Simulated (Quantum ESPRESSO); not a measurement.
A self-consistent single point of zinc-blende AlN (R3m with one atom displaced, 2 atoms in the cell) with Quantum ESPRESSO.

Method: PBEsol, SSSP 1.1.2 precision (PBE) pseudopotentials (plane waves; Quantum ESPRESSO).

The change in words: lattice scaled by 0.98; ecutwfc: 85 Ry → 112 Ry; pseudopotentials: {Al: Al.upf, N: N.upf} → {Al: Al.pbe-n-kjpaw_psl.1.0.0.UPF, N: N.oncvpsp.upf}; ecutrho: default → 896 Ry; input_dft: default → pbesol. Reference geometry:
```
AlN
1.0
    0.00000     2.20095     2.20095
    2.20095     0.00000     2.20095
    2.20095     2.20095     0.00000
Al N
1 1
Direct
  0.00656   0.00656   0.00656
  0.25000   0.25000   0.25000
```

Reference input (self-consistent single point, DFT, PBEsol, plane waves, PseudoDojo standard norm-conserving (PBESOL) pseudopotentials): ecutwfc = 85 Ry; occupations = smearing; smearing = fd; degauss = 0.0036749 Ry; potentials = {Al: Al.upf, N: N.upf}; K_POINTS = automatic 7 7 7 0 0 0; conv_thr = 1e-09 Ry; mixing_beta = 0.5. This run's input differs from it in these lines:

```diff
@@ -9,6 +9,7 @@
    ibrav = 0
-   celldm(1) = 5.8819867447
+   celldm(1) = 5.7643470098
    nat = 2
    ntyp = 2
-   ecutwfc = 85
+   ecutwfc = 112
+   ecutrho = 896
    occupations = 'smearing'
@@ -16,2 +17,3 @@
    degauss = 0.0036749
+   input_dft = 'pbesol'
 /
@@ -22,4 +24,4 @@
 ATOMIC_SPECIES
-Al    26.9815  Al.upf
-N     14.0070  N.upf
+Al    26.9815  Al.pbe-n-kjpaw_psl.1.0.0.UPF
+N     14.0070  N.oncvpsp.upf
 ATOMIC_POSITIONS {crystal}
```

Log, with long lists cut:

```
     Self-consistent Calculation

     iteration #  1     ecut=   112.00 Ry     beta= 0.50

     total energy              =     -59.26565435 Ry
     estimated scf accuracy    <       0.55441343 Ry

     iteration #  2     ecut=   112.00 Ry     beta= 0.50

     total energy              =     -59.41686949 Ry
     estimated scf accuracy    <       0.06231836 Ry

     iteration #  3     ecut=   112.00 Ry     beta= 0.50

     total energy              =     -59.42604336 Ry
     estimated scf accuracy    <       0.00419769 Ry

   [... 5 blocks of this kind left out ...]

     iteration #  9     ecut=   112.00 Ry     beta= 0.50

     total energy              =     -59.42670440 Ry
     estimated scf accuracy    <          2.5E-09 Ry

     iteration # 10     ecut=   112.00 Ry     beta= 0.50
     End of self-consistent calculation

     the Fermi energy is     9.5947 ev

!    total energy              =     -59.42670441 Ry
     estimated scf accuracy    <          3.2E-10 Ry
     smearing contrib. (-TS)   =      -0.00000000 Ry
     internal energy E=F+TS    =     -59.42670441 Ry

     convergence has been achieved in  10 iterations

     Forces acting on atoms (cartesian axes, Ry/au):

     atom    1 type  1   force =    -0.02045334   -0.02045334   -0.02045334
     atom    2 type  2   force =     0.02045334    0.02045334    0.02045334

     Total force =     0.050100     Total SCF correction =     0.000002

          total   stress  (Ry/bohr**3)                   (kbar)     P=      104.71
   0.00071182   0.00019919   0.00019919          104.71       29.30       29.30
   0.00019919   0.00071182   0.00019919           29.30      104.71       29.30
   0.00019919   0.00019919   0.00071182           29.30       29.30      104.71

   JOB DONE.
```

The run converged in 10 iterations. The off-diagonal stresses in its log aren't reliable: Quantum ESPRESSO's shear stress has a known fault with PAW files, such as the one used here for Al. Against the reference run the pressure goes from -3.02 to 10.47 GPa, the largest force goes from 0.785 to 0.911 eV/Å and the gap on the mesh goes from 3.399 to 3.452 eV.

The starting cell has typed, rounded lattice constants, without a prior relaxation at this level. Its lattice was rescaled by up to half a per cent. One atom was moved a little off its site on purpose. For this run, on top of that: lattice scaled by 0.98.

Cost on one core of a shared machine: roughly 30 s.
